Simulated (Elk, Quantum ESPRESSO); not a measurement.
**HoRu3C (Pm-3m, 5 atoms in the cell) computed with different codes at matched settings**

Self-consistent single point.

```
CELL_PARAMETERS angstrom
      4.03232     0.00000     0.00000
      0.00000     4.03232     0.00000
      0.00000     0.00000     4.03232
ATOMIC_POSITIONS crystal
  Ho 0.50000 0.50000 0.50000
  Ru 0.50000 0.00000 0.00000
  Ru 0.00000 0.50000 0.00000
  Ru 0.00000 0.00000 0.50000
  C  0.00000 0.00000 0.00000
```
Moments meant for the start (each program seeds them in its own way; μB, in the order of the atoms Ho Ru Ru Ru C): 4.0 0.0 0.0 0.0 0.0.

All programs got the same cell, k-point mesh and kind of occupations, and the same starting moments (in Elk's words: spinpol = true; swidth = 0.00367493 Ha); potentials, basis and cutoffs are each program's usual ones.

```csv
code,model,size of the net moment (μB/atom),cutoff
Elk,"PBEsol, all-electron FP-LAPW, Elk's shipped species files, default APW+lo basis",0.89,rgkmax 7
Quantum ESPRESSO,"PBEsol, SSSP 1.1.2 efficiency (PBE) pseudopotentials",0.88,60 Ry
```

The two programs give nearly the same net moment.

The starting cell comes from a database of computed structures (which also holds hypothetical and non-ambient phases and stackings), without a prior relaxation at this level. Its lattice was rescaled by a random factor within 2.5 % of one. On Elk's run: Spin-orbit coupling is off. With one magnetic atom in the cell only a parallel order is possible. With U or open f shells several self-consistent states can exist. The f electrons are in the valence without U or exact exchange, which can misplace them near the Fermi level. Spin-orbit terms, which matter for f shells, are left out. Values depend on the basis (sphere radii, cutoffs, local orbitals), which need not be converged.

Q: Why do the programs differ, and what cannot be compared?

A: Differences of this kind can come from the potentials, where these differ, and from what each basis and cutoff leave unconverged. The zero of total energies and Fermi levels follows the potentials and each program's conventions, so they are not compared here. Elk treats all electrons, but the usual bases taken here (sphere radii, linearisation, local orbitals, empty states) were not tested for convergence, so the values are no reference for the others. Site moments depend on each program's spheres or projections; the total moment of the cell does not.

Left out of this page: unnamed code (unsound by tests on forces, stress, charge or solver warnings); FLEUR (stopped by limits of time or memory).
